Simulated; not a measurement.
## (Si,Sn): Sn$_{7}$Si

A 16-atom cell of (Si,Sn) started in the diamond structure, site fractions Si 0.125, Sn 0.875, short-range order -0.14 among the nearest mixed sites of the first mixed sublattice (0 is random, a negative value favours unlike neighbours), space group P1 at the end.

Methods: PBE (plane waves to 420 eV, PAW); PBE with spin-orbit coupling (plane waves to 420 eV, PAW). Geometries and values that name no level are of the first. Values not marked SOC have no spin–orbit coupling. Its k-point mesh 4×4×4, Fermi–Dirac width 0.01 eV.

The volume per atom comes out as 30.00 Å³ and the Sn–Sn bonds (within 1.22 times the sum of covalent radii) comes out as 3.173 Å on average, from 2.990 to 3.385 (40). The Si–Sn bonds (within 1.22 times the sum of covalent radii) is 2.638 Å on average, from 2.638 to 2.639 (8) and the check of the structure type comes out as not passed: over a tenth of the atoms count other neighbours than the ideal type within 1.2 times their shortest bond (scaled by covalent radii), so no mixing enthalpy is given. The cell, relaxed first with CHGNet and then with PBE, has left the diamond structure for a denser, metallic one, so these values do not describe the diamond-type alloy. The longest Sn–Sn contacts lie close to the bond cutoff, so their count and average depend on it. Over the mesh and listed points off it there is no gap: the valence and conduction bands overlap by 0.48 eV in PBE and by 0.50 eV in PBE+SOC.

```
CELL_PARAMETERS angstrom
     -0.01392     6.29861     6.30389
      6.16028     0.06506     6.23868
      6.16396     6.23479     0.06169
ATOMIC_POSITIONS crystal
  Sn 0.05286 0.94654 0.07156
  Sn 0.91357 0.27373 0.39876
  Sn 0.91473 0.77262 0.89727
  Sn 0.05249 0.44752 0.57245
  Sn 0.42753 0.94684 0.07123
  Si 0.53257 0.90543 0.52915
  Si 0.53250 0.40493 0.03006
  Sn 0.42610 0.44760 0.57270
  Sn 0.10641 0.33029 0.95651
  Sn 0.16763 0.03039 0.65489
  Sn 0.16754 0.52954 0.15559
  Sn 0.10673 0.83142 0.45510
  Sn 0.65251 0.03474 0.15917
  Sn 0.64690 0.03080 0.65485
  Sn 0.64685 0.52997 0.15610
  Sn 0.65192 0.53531 0.66011
```
